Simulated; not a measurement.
Consider Ca4As2O (space group I4/mmm, No. 139; a = 4.499 Å, c = 15.266 Å; a cell from a computed database, its experimental status unchecked). Axes: x, y, z lie along a, b, c of the conventional cell.

It is then changed as follows: the cell is compressed by 2.29 % along x with no lateral relaxation, atoms relaxed at fixed cell.

Levels (PAW): PBEsol (420 eV, no SOC); r2SCAN (500 eV, no spin-orbit coupling).

The geometry is relaxed with PBEsol.

| Quantity | Result |
|---|---|
| PBEsol pressure | 1.58 GPa |
| PBEsol gap character | indirect, Γ → X |
| PBEsol lowest conduction level above the VBM at special points | X 1.01 eV; Γ 1.45 eV; T 1.63 eV; W 1.78 eV |
| PBEsol smallest direct gap | 1.20 eV |

With r2SCAN at the same geometry, the pressure grows by 1.73 GPa, from 1.58 GPa to 3.31 GPa; the gap character remains indirect, Γ → X; the lowest conduction level above the VBM at special points becomes X 1.46 eV; Γ 1.90 eV; T 2.10 eV; W 2.26 eV (PBEsol: X 1.01 eV; Γ 1.45 eV; T 1.63 eV; W 1.78 eV); the smallest direct gap rises by 0.45 eV (1.20 eV → 1.65 eV).

Single points use the geometry relaxed with PBEsol. Their cutoffs differ, which shifts pressures a little. The cells carry an imposed strain or load. Whether these cells are dynamically stable was not tested. Labels are those of the standard path for the cell's own space group.
